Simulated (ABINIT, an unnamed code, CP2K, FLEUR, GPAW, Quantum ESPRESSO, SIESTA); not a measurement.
## SiSe₂ (Ibam, 6 atoms in the cell) computed with different codes at matched settings

Self-consistent single point.

```xyz
6
Lattice="-3.3721 4.7715 2.9650 3.3721 -4.7715 2.9650 3.3721 4.7715 -2.9650" Properties=species:S:1:pos:R:3 pbc="T T T"
Si     0.0000     0.0000     4.4474
Si     0.0000     0.0000     1.4825
Se     1.2765    -1.2059     2.9650
Se     2.0956     5.9774     0.0000
Se     1.2765     1.2059     0.0000
Se     2.0956     3.5657     2.9650
```

All programs got the same cell, k-point mesh and kind of occupations (some realise fixed ones as a very narrow smearing) (in the unnamed code's words: kpoints.mp_grid.grid = 3 3 3; scf.occupations.method = fixed); potentials, basis and cutoffs are each program's usual ones.

| code | model | pressure (GPa) | largest force (eV/Å) | gap on the mesh (eV) | k-points | cutoff |
|---|---|---|---|---|---|---|
| Quantum ESPRESSO | PBE, GBRV 1.5 ultrasoft (PBE) pseudopotentials | 0.57 | 0.077 | 2.217 | 8 | 40 Ry |
| CP2K | PBE, GPW, DZVP-MOLOPT-SR-GTH basis, GTH-PBE potentials (GTH_POTENTIALS) | 0.81 | 0.111 | 2.130 | 14 | grid 400 Ry |
| GPAW | PBE, GPAW PAW datasets PBE (gpaw-data 1.0.1) | 0.76 | 0.124 | 2.214 | 8 | 550 eV |
| ABINIT | PBE, norm-conserving pseudopotentials (PseudoDojo nc-sr-05 PBE standard) | 0.62 | 0.081 | 2.204 | 8 | 1170 eV |
| FLEUR | PBE, all-electron FLAPW (FLEUR), scalar-relativistic valence | – | – | 2.285 | 8 | Kmax 4.1 1/bohr |
| SIESTA | GGA PBE, numerical atomic orbitals TZP, PseudoDojo PBE standard norm-conserving potentials (rewritten from UPF to PSML) | 1.84 | 0.652 | 2.334 | 14 | grid 350 Ry |
| unnamed code | PBE, default PAW files | 0.53 | 0.058 | 2.215 | 8 | 30.9 Ry |

A dash marks a value that a program does not give, or that is left out as unsure.

Gaps are read on the mesh. Another mesh or the band path gives a smaller gap, so these values are not converged in the mesh.

The spread over the programs that give each value: pressure within 1.31 GPa; largest force within 0.594 eV/Å; gap on the mesh within 0.204 eV.

The starting cell comes from a database of computed structures (which also holds hypothetical and non-ambient phases and stackings), without a prior relaxation at this level. Its lattice was rescaled by a random factor within 2.5 % of one. On the unnamed code's run: Another mesh or the band path of this cell gives a smaller gap, so this value is not converged in the mesh.

Why do the programs differ, and what cannot be compared?

Differences of this kind can come from the potentials, where these differ, and from what each basis and cutoff leave unconverged. The valence holds different numbers of electrons (Quantum ESPRESSO 32, CP2K 32, GPAW 32, ABINIT 72, FLEUR 72, SIESTA 72, the unnamed code 72). The zero of total energies and Fermi levels follows the potentials and each program's conventions, so they are not compared here. CP2K and SIESTA use small atom-centred bases, whose incompleteness enters pressures, forces and empty levels differently from a plane-wave cutoff. FLEUR treats all electrons, but the usual bases taken here (sphere radii, linearisation, local orbitals, empty states) were not tested for convergence, so the values are no reference for the others. The unnamed code's pressure is given at a fixed set of plane waves, as the other plane-wave codes print theirs. The programs reduce the same mesh by symmetry to different extents, which changes the work and not the result.

Left out of this page: Elk (unsound by tests on forces, stress, charge or solver warnings).

Keys are those of the unnamed code.
